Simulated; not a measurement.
# Alloy series in MgSe

Take MgSe in the rock salt structure (space group Fm-3m, No. 225; a = 5.472 Å) as the base.

The other end (x = 1) is MgPt in the rock salt structure (space group Fm-3m, No. 225; a hypothetical phase, not in the database extracts checked): 18.25 Å³/atom, gap zero; this end may not be an ambient phase.

Pt replaces a fraction x of Se; each row is one arrangement (x, atoms in the cell, starting space group or random), fully relaxed.

The values are results of r2SCAN/PAW, no spin-orbit coupling, not measurements.

Notes on the quantities. mixing energy: to 0.01 eV only: unlike meshes or grids; against an end that may be hypothetical.

```json
[
 {"change": "base", "band gap": "2.48 eV", "mixing energy": "–", "volume per atom": "20.48 Å³"},
 {"change": "x(Pt) = 0.25, 8 atoms, I4/mmm", "band gap": "2.02 eV", "mixing energy": "+0.07 eV/atom", "volume per atom": "20.12 Å³"},
 {"change": "x(Pt) = 0.25, 8 atoms, P4/mmm", "band gap": "0.97 eV", "mixing energy": "+0.06 eV/atom", "volume per atom": "20.11 Å³"},
 {"change": "x(Pt) = 0.5, 8 atoms, P4/nmm", "band gap": "zero", "mixing energy": "0.00 eV/atom", "volume per atom": "19.14 Å³"},
 {"change": "x(Pt) = 0.75, 8 atoms, Pm-3m", "band gap": "zero", "mixing energy": "+0.08 eV/atom", "volume per atom": "19.05 Å³"}
]
```

These are small ordered cells, not random alloys; other orderings at the same x differ. With Pt present, leaving out spin-orbit coupling can change the band edges. Whether these cells are dynamically stable was not tested. The final runs are not spin-polarised. A zero or small gap of Mg2PtSe and Mg4Pt3Se can be the functional's error rather than a property of the material.
